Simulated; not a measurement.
## Response to strain in BN

Consider BN in the wurtzite structure (space group P6_3mc, No. 186).

```
CELL_PARAMETERS angstrom
      2.54100     0.00000     0.00000
     -1.27050     2.20057     0.00000
      0.00000     0.00000     4.20330
ATOMIC_POSITIONS crystal
  B  0.33333 0.66667 0.00027
  B  0.66667 0.33333 0.50027
  N  0.33333 0.66667 0.37473
  N  0.66667 0.33333 0.87473
```

Cartesian axes are those of the cell as printed.

Strains are applied to the cell and any free atomic positions relax; under biaxial strain the out-of-plane vector relaxes too.

Level of theory: PBEsol, spin-orbit coupling left out.

Notes on the quantities. pressure: mean of the normal stresses, compression positive.

```tsv
variant	electron mass	out-of-plane strain	smallest direct gap	pressure
base	0.30 mₑ along c, 0.50 mₑ across (at K)	–	8.21 eV	0.00 GPa
biaxial strain +0.60 %, plane normal [001], relaxed out of plane	0.30 mₑ out of plane, 0.50 mₑ in plane (at K)	-0.07 %	8.13 eV	-4.20 GPa
biaxial strain +1.20 %, plane normal [001], relaxed out of plane	0.28 mₑ out of plane, 0.47 mₑ in plane (at K)	-0.14 %	8.03 eV	-8.17 GPa
biaxial strain +1.80 %, plane normal [001], relaxed out of plane	0.30 mₑ out of plane, 0.52 mₑ in plane (at K)	-0.21 %	7.93 eV	-11.92 GPa
biaxial strain +2.40 %, plane normal [001], relaxed out of plane	0.30 mₑ out of plane, 0.52 mₑ in plane (at K)	-0.28 %	7.82 eV	-15.46 GPa
biaxial strain +3.00 %, plane normal [001], relaxed out of plane	0.30 mₑ out of plane, 0.49 mₑ in plane (at K)	-0.34 %	7.71 eV	-18.79 GPa
```

Effective masses come from finite differences of ±0.01 Å⁻¹; their uneven changes from row to row are numerical scatter, not a response to strain. Whether these cells are dynamically stable was not tested.
